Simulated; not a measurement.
Base system: PbTe in the rock salt structure (space group Fm-3m, No. 225; a = 6.442 Å).

Modification: cell and atoms relaxed at a pressure of 15 GPa.

Levels (PAW): PBEsol (420 eV, no spin-orbit coupling); r2SCAN (500 eV, no SOC); HSE06 (420 eV, no spin-orbit coupling).

One geometry, relaxed with PBEsol, under each level:

Notes on the quantities. electron mass: principal values.

```json
[
 {"level": "PBEsol", "band gap": "zero", "electron mass": "–", "pressure": "15.0 GPa"},
 {"level": "r2SCAN", "band gap": "?", "electron mass": "?", "pressure": "?"},
 {"level": "HSE06", "band gap": "?", "electron mass": "–", "pressure": "–"}
]
```

Task: Give the withheld r2SCAN and HSE06 results.

Result: 
- r2SCAN, band gap: 0.34 eV
- r2SCAN, electron mass: 0.11, 0.11, 0.17 mₑ (at L)
- r2SCAN, pressure: 18.5 GPa
- HSE06, band gap: 0.37 eV

Single points use the geometry relaxed with PBEsol. Their cutoffs differ, which shifts pressures a little. HSE06 was sampled on its mesh, a few special points and the semilocal edge points, so its gap is an upper bound. Spin-orbit coupling, missing from the scalar runs, can matter with Pb and Te. Load acts through the strain it causes; cell and atoms are relaxed under it. Effective masses come from finite differences of ±0.01 Å⁻¹. Whether these cells are dynamically stable was not tested. No other phases were tried under pressure. The final runs are not spin-polarised. Gaps under 0.05 eV, about the width of the smearing, are given as zero. A zero or small gap of PbTe under pressure 15 GPa can be the functional's error rather than a property of the material.
